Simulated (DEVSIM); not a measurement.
System: TiN/La2O3/p-Ge capacitor, at 300 K.

```
layer (left to right)  material  thickness (nm)  Na (cm⁻³)
---------------------  --------  --------------  ---------
1                         La2O3            2.60          -
2                            Ge            1000     3.3e17
```

Metal gate on the left, work function 4.7 eV. Fixed charge at the semiconductor interface 8.6e11 cm⁻² (in units of +e); interface traps 5.5e10 cm⁻² eV⁻¹, uniform in energy, neutral level at 0.3 of the gap above the valence band.

This is a model device: material constants are rounded textbook-type values typed into the input, and sizes, dopings and lifetimes were drawn at random. Values at 300 K.

```tsv
parameter	La2O3	Ge
gap (eV)	5.8	0.664
affinity (eV)	1.8	4
permittivity	27	16
Nc (cm⁻³)	-	1.04e19
Nv (cm⁻³)	-	6e18
```

DEVSIM, 1D Poisson equation in equilibrium, Boltzmann statistics, complete ionisation; no quantum confinement or tunnelling. Metal contacts follow the ideal Schottky-Mott rule: no Fermi-level pinning, no interface dipoles.

Problem. Tabulate band edges, carrier densities and field at 0.45 V on the gate.

Solution. Energies count from the Fermi level of the right contact; mesh points crowd at the junctions.

| x (μm) | Ec (eV) | Ev (eV) | n (cm⁻³) | p (cm⁻³) | field (V/cm) |
|---|---|---|---|---|---|
| 0.000 | 2.450 | -3.350 | < 1e2 | < 1e2 | 33000 |
| 0.0007365 | 2.452 | -3.348 | < 1e2 | < 1e2 | 33000 |
| 0.001515 | 2.455 | -3.345 | < 1e2 | < 1e2 | 33000 |
| 0.002268 | 2.457 | -3.343 | < 1e2 | < 1e2 | 33000 |
| 0.003435 | 0.271 | -0.393 | 2.9e14 | 1.5e12 | 150000 |
| 0.005109 | 0.295 | -0.369 | 1.1e14 | 3.8e12 | 140000 |
| 0.008419 | 0.340 | -0.324 | 2.0e13 | 2.2e13 | 130000 |
| 0.01716 | 0.439 | -0.226 | 4.5e11 | 9.8e14 | 97000 |
| 0.03133 | 0.539 | -0.125 | 9.3e9 | 4.7e16 | 46000 |
| 0.05639 | 0.586 | -0.078 | 1.5e9 | 2.9e17 | 4000 |
| 0.1059 | 0.589 | -0.075 | 1.3e9 | 3.3e17 | 11 |
| 0.2367 | 0.589 | -0.075 | 1.3e9 | 3.3e17 | ≈ 0 |
| 0.4488 | 0.589 | -0.075 | 1.3e9 | 3.3e17 | ≈ 0 |
| 0.6916 | 0.589 | -0.075 | 1.3e9 | 3.3e17 | ≈ 0 |
| 0.8698 | 0.589 | -0.075 | 1.3e9 | 3.3e17 | ≈ 0 |
| 0.9309 | 0.589 | -0.075 | 1.3e9 | 3.3e17 | ≈ 0 |
| 0.9654 | 0.589 | -0.075 | 1.3e9 | 3.3e17 | ≈ 0 |
| 0.9829 | 0.589 | -0.075 | 1.3e9 | 3.3e17 | ≈ 0 |
| 0.9948 | 0.589 | -0.075 | 1.3e9 | 3.3e17 | ≈ 0 |
| 0.9989 | 0.589 | -0.075 | 1.3e9 | 3.3e17 | ≈ 0 |
| 1.001 | 0.589 | -0.075 | 1.3e9 | 3.3e17 | ≈ 0 |
| 1.003 | 0.589 | -0.075 | 1.3e9 | 3.3e17 | ≈ 0 |
